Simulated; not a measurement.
Consider this model of liquid or glassy (it is in mid-quench) Nb$_{16}$O$_{40}$H$_{2}$. The frame is taken from the quench, at a set temperature of 1667 K (mean kinetic temperature of the ramp that ends there 1669 K), run with the CHGNet potential and a short-range wall. O atoms were pushed apart under 1.9 Å during the dynamics, to hinder bonds among them. The volume is set by the preparation, not predicted. It is a model cell: composition and starting density were chosen by hand, and all elements were melted together. Formal charges leave 2 electrons over. Levels lie close to the Fermi energy in this frame, and no moments were tried. The stretch lasted under a few ps.

```
Nb8HO20
1.0
    9.40246     0.00000     0.00000
    0.00000     9.40246     0.00000
    0.00000     0.00000     9.40246
Nb O H
16 40 2
Direct
  0.86623   0.08830   0.83804
  0.15388   0.62643   0.67599
  0.45869   0.44687   0.36268
  0.21018   0.20528   0.68027
  0.43849   0.20219   0.97476
  0.32256   0.59574   0.01604
  0.49059   0.51265   0.67850
  0.71360   0.12782   0.48101
  0.83581   0.46174   0.51645
  0.62320   0.79727   0.38072
  0.79769   0.76626   0.99888
  0.80123   0.36332   0.02106
  0.30885   0.03717   0.35715
  0.95865   0.99412   0.24362
  0.99812   0.64622   0.31166
  0.43723   0.85944   0.81866
  0.85200   0.52430   0.31085
  0.26604   0.15269   0.86955
  0.44272   0.57810   0.22064
  0.37997   0.57694   0.53847
  0.65790   0.33866   0.42725
  0.37375   0.28945   0.34827
  0.86777   0.03680   0.05252
  0.98442   0.85027   0.38010
  0.84421   0.14118   0.32054
  0.28120   0.05791   0.55712
  0.16391   0.51871   0.18621
  0.87941   0.29280   0.85699
  0.78211   0.55816   0.94958
  0.61984   0.26900   0.99536
  0.40529   0.10669   0.13602
  0.05786   0.08601   0.73061
  0.38005   0.85260   0.33702
  0.33794   0.80156   0.98737
  0.50857   0.05108   0.85070
  0.94005   0.32043   0.14048
  0.14552   0.63254   0.45187
  0.46260   0.32498   0.70771
  0.26980   0.78503   0.70131
  0.72694   0.82991   0.18274
  0.53946   0.79941   0.63252
  0.99768   0.73973   0.13168
  0.14242   0.04225   0.27333
  0.37460   0.42083   0.97342
  0.45547   0.63837   0.85574
  0.96395   0.56646   0.68801
  0.55915   0.08125   0.38075
  0.92254   0.86634   0.86057
  0.63648   0.83257   0.91926
  0.19796   0.40428   0.62617
  0.61611   0.61856   0.42023
  0.69461   0.47798   0.66078
  0.72762   0.11714   0.70190
  0.76920   0.89610   0.48311
  0.93762   0.30385   0.53627
  0.17040   0.60584   0.89061
  0.64682   0.78656   0.67824
  0.07938   0.49712   0.13562
```

These are PBE, scalar-relativistic without spin-orbit coupling (plane waves to 420 eV, PAW) values and carry that method's errors. Sampling: the zone centre alone; Fermi-Dirac width 0.1 eV; no spin polarisation. One k-point is coarse where levels lie close to the Fermi energy, as here: forces can move by some tenths of an eV/Å on a denser mesh.

Question: What static pressure (without the ions' kinetic part) does the frame have on this sampling and cutoff?

Answer: -1.07 GPa

Question: Which atoms bear the largest forces, and how large is the r.m.s. force component?

Answer: Nb13 (7.75 eV/Å along [1.00, -0.08, -0.05]), Nb15 (6.66 eV/Å along [0.87, 0.46, -0.17]), Nb7 (5.25 eV/Å along [0.63, -0.20, 0.75]), Nb14 (5.15 eV/Å along [-0.89, -0.28, -0.36]), Nb10 (4.98 eV/Å along [-0.06, 0.97, -0.24]), Nb3 (4.69 eV/Å along [0.56, 0.72, 0.41]), O22 (4.62 eV/Å along [-0.59, -0.80, -0.05]), Nb2 (4.36 eV/Å along [-0.38, -0.86, -0.34]). The r.m.s. component is 1.68 eV/Å.
